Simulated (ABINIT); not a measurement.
A self-consistent single point of GeO2 (P3_221, 9 atoms in the cell) with ABINIT.

Method: Wu-Cohen GGA, norm-conserving pseudopotentials (PseudoDojo nc-sr-05 PBE standard, files made for PBE) (plane waves; ABINIT).

```yaml
crystal:
  lattice:
    - [4.97183, 0.00000, 0.00000]
    - [-2.48592, 4.30573, 0.00000]
    - [0.00000, 0.00000, 5.66578]
  atoms:
    - { symbol: Ge, position: [0.55154, 0.55154, 0.50000] }
    - { symbol: Ge, position: [0.44846, 0.00000, 0.16667] }
    - { symbol: Ge, position: [0.00000, 0.44846, 0.83333] }
    - { symbol: O, position: [0.30593, 0.39511, 0.74468] }
    - { symbol: O, position: [0.60489, 0.91082, 0.41135] }
    - { symbol: O, position: [0.08918, 0.69407, 0.07801] }
    - { symbol: O, position: [0.39511, 0.30593, 0.25532] }
    - { symbol: O, position: [0.91082, 0.60489, 0.58865] }
    - { symbol: O, position: [0.69407, 0.08918, 0.92199] }
```

Reference input (self-consistent single point, DFT, PBE, plane waves, norm-conserving pseudopotentials (PseudoDojo nc-sr-05 PBE standard)): pseudos = [Ge.upf, O.upf]; ecut = 84 Ry; occopt = 3; tsmear = 0.00073499 Ha; ngkpt = 3 3 3; nshiftk = 1; shiftk = 0 0 0; potentials = PseudoDojo nc-sr-05 PBE standard; nband = 49; kptopt = 1; nstep = 80; toldfe = 1e-09 Ha. This run's input differs from it in these lines:

```diff
@@ -23,2 +23,3 @@
 ecut 84 Ry
+ixc 23
 occopt 3
```

The program printed (abridged):

```
--- !BeginCycle
solver: {iscf: 7, nstep: 80, nline: 4, wfoptalg: 0, }
tolerances: {toldfe: 1.00E-09, }
...

     iter   Etot(hartree)      deltaE(h)  residm     vres2
 ETOT  1  -362.86485116766    -3.629E+02 7.079E-01 2.673E+03
 ETOT  2  -365.94569084426    -3.081E+00 1.983E-02 2.962E+03
 ETOT  3  -366.72241870828    -7.767E-01 1.420E-02 4.200E+01
 ETOT  4  -366.72550773073    -3.089E-03 5.333E-03 2.691E+01
 ETOT  5  -366.72539056236     1.172E-04 1.279E-03 3.507E+00
   [... 4 lines left out ...]
 ETOT 10  -366.72612657958    -4.560E-08 1.308E-03 1.817E-05
 ETOT 11  -366.72612658177    -2.194E-09 4.364E-04 9.211E-07
 ETOT 12  -366.72612658181    -4.133E-11 9.289E-04 4.053E-08
 ETOT 13  -366.72612658182    -1.762E-12 2.839E-04 3.563E-09
 At SCF step   13, etot is converged :
  for the second time, diff in etot=  1.762E-12 < toldfe=  1.000E-09

 Cartesian components of stress tensor (hartree/bohr^3)
  sigma(1 1)= -8.14103022E-05  sigma(3 2)=  0.00000000E+00
  sigma(2 2)= -8.14103010E-05  sigma(3 1)=  0.00000000E+00
  sigma(3 3)= -9.01231600E-05  sigma(2 1)=  8.92113291E-13

 ----iterations are completed or convergence reached----

 reduced coordinates (array xred) for    9 atoms
       0.551540000032      0.551540000027      0.499999999998
       0.448460000008      0.000000000015      0.166666666665
       0.000000000020      0.448460000003      0.833333333332
       0.305930000020      0.395110000008      0.744679999999
       0.604890000028      0.910820000022      0.411346666665
       0.089180000014      0.694070000016      0.078013333332
   [... lines left out ...]
 Fermi (or HOMO) energy (hartree) =   0.03160   Average Vxc (hartree)=  -0.36959
 Fermi (or HOMO) energy (eV) =   0.85985   Average Vxc (eV)= -10.05709
   [... lines left out ...]
total_energy        : -3.66726126581817E+02
total_energy_eV     : -9.97912540190876E+03
band_energy         : -3.64360379701571E+01
...

-Cartesian components of stress tensor (GPa)         [Pressure=  2.4806E+00 GPa]
- sigma(1 1)= -2.39517338E+00  sigma(3 2)=  0.00000000E+00
- sigma(2 2)= -2.39517335E+00  sigma(3 1)=  0.00000000E+00
- sigma(3 3)= -2.65151447E+00  sigma(2 1)=  2.62468748E-08

 Calculation completed.
```

The run converged in 13 iterations. Against the reference run the pressure goes from 6.21 to 2.48 GPa, the largest force goes from 0.397 to 0.230 eV/Å and the gap on the mesh goes from 3.562 to 3.460 eV.

The starting cell comes from a database of computed structures (which also holds hypothetical and non-ambient phases and stackings), without a prior relaxation at this level. Its lattice was rescaled by a random factor within 2.5 % of one. The potentials were made for another functional than the one used.

Cost on one core of a shared machine: roughly 2 min.
